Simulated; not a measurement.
Worked sum: energy change on adding 2 H to slab B from H2 (gas)

This concerns the energy change on adding 2 H to slab B from H2 (gas). Reaction: cell B + H2 (gas) → cell A. Negative: the products are lower in energy.

A: a slab of SnO2 (rutile, P4₂/mnm) cut along (110), 56 atoms, rectangular cell of 9.69 × 6.78 Å (65.7 Å²), symmetry Pmm2 within 0.02 Å, 11.4 Å thick under 14 Å of vacuum, in-plane vectors held at the crystal's; planes from bottom to top: O3 | Sn6O6 | O3 × 2 | Sn6O6 | O3 × 2 | Sn6O6 | O3 | H2; added, foreign or displaced atoms, above the top plane: two H that form one intact H2 molecule, physisorbed with no bond to the solid, its nearest contact H···Sn 3.56 Å; against B it holds 2 H more, on a cell with three atoms a plane. Spin state of A with PBE: run without spin.

B: a slab of SnO2 (rutile, P4₂/mnm) cut along (110), 54 atoms, rectangular cell of 9.69 × 6.78 Å (65.7 Å²), symmetry Pmmm within 0.02 Å, 9.5 Å thick under 16 Å of vacuum, in-plane vectors held at the crystal's; planes from bottom to top: (O3 | Sn6O6 | O3) × 3; all atoms within 0.5 Å of the crystal's sites, so no reconstruction; spin state with PBE: run without spin.

Method: PAW, neutral cells at 0 K with nuclei at rest, on structures from PBE+D3(BJ). The program runs with its default PAW set. Other levels take these structures. The lattices are those relaxed with PBE+D3(BJ), so at other levels the solids can be strained. Larger cells are relaxed from a start prepared with the learned potential CHGNet, on a coarser mesh till forces fall under 0.03 eV/Å, which some starts already meet. A dispersion term (D3(BJ), or D4 for r2SCAN) was computed beside these levels and is taken off wherever the name lacks it. The PAW files were made for PBE and serve at the other functionals too. Space groups of crystals are read within 0.01 Å. The runs are scalar-relativistic, without spin-orbit coupling. The added species isn't bonded to the surface, so the value hangs on the treatment of dispersion. Cell A has symmetry Pmm2 within 0.02 Å and got no random move, so less symmetric positions, which may lie lower, weren't tried.

Total energies of the cells in eV, at zero smearing width. They compare only within one column; the weights balance every element.

| cell | atoms | weight | r2SCAN |
|---|---|---|---|
| A: SnO2(110) slab with 2 H | 56 | +1 | -129192.17561 |
| B: SnO2(110) slab | 54 | −1 | -129160.26582 |
| H2 (gas) | 2 | −1 | -31.88988 |

r2SCAN: (-129192.17561) − (-129160.26582) − (-31.88988) = -0.020 eV.

What follows from the r2SCAN value: Per mole of the reaction as written, -0.020 eV × 96.485 = -1.9 kJ.
